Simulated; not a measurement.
Consider a (110) superlattice of 4 layers of GaP and 10 of InP (both in the zinc blende type), in-plane lattice that of GaP; the cell holds Ga4P14In10.

These are PBE (plane waves to 420 eV, PAW) values and carry that method's errors. Spin–orbit coupling is left out; PBE gaps are too small against experiment. Its k-point mesh 6×5×1, Fermi–Dirac width 0.01 eV.

**Question.** Predict its period and gap.

**Answer.** 
- period: 30.19 Å
- in-plane lattice vector: 3.894 Å
- strain of bulk InP held on this lattice, in plane and along the normal: -7.59 and -7.62 %, then +6.60 %
- PBE gap of the superlattice over the mesh and listed points off it: 0.24 eV
